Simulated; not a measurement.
# By hand: formation energy of CdTe (CsCl type, Pm-3m) from the elements

We look at the formation energy of CdTe (CsCl type, Pm-3m) from the elements. Reaction: Te (P3₁21) + Cd (hcp) → CdTe (CsCl type). Negative: the products are lower in energy. The value is per atom of the solid.

CdTe (CsCl type, Pm-3m), 2 atoms in the cell; this is a structure built by hand that this text hasn't matched to a measured one; metallic (partly filled levels) with PBE. Conventional cell: a = b = c = 3.7177 Å, α = β = γ = 90.00°.

The program with PAW potentials; structures come from PBE+D3(BJ) relaxations, nuclei static, no net charge. The program runs with its default PAW set. Other levels take these structures. The lattices are those relaxed with PBE+D3(BJ), so at other levels the solids can be strained, which adds to the spread. A D4 dispersion term was computed beside r2SCAN and is taken off here; RPBE was run without one. Spin-orbit coupling is left out.

Total energies of the cells in eV, at zero smearing width. They compare only within one column; the weights balance every element.

| cell | atoms | weight | r2SCAN | RPBE |
|---|---|---|---|---|
| CdTe (CsCl type) | 2 | +3 | -15262.85462 | -15251.29430 |
| Te (P3₁21) | 3 | −1 | -20984.36410 | -20966.31720 |
| Cd (hcp) | 2 | −3/2 | -16536.35203 | -16525.28440 |

r2SCAN: 3 × (-15262.85462) − (-20984.36410) − 3/2 × (-16536.35203) = 0.328 eV; dividing by 6 atoms gives 0.05 eV/atom.

RPBE: 3 × (-15251.29430) − (-20966.31720) − 3/2 × (-16525.28440) = 0.361 eV; dividing by 6 atoms gives 0.06 eV/atom.

What follows from the r2SCAN value: A formula unit of CdTe has 2 atoms, so it forms with 0.0547 × 2 = 0.109 eV, or about 11 kJ/mol at 96.485 kJ/mol per eV.
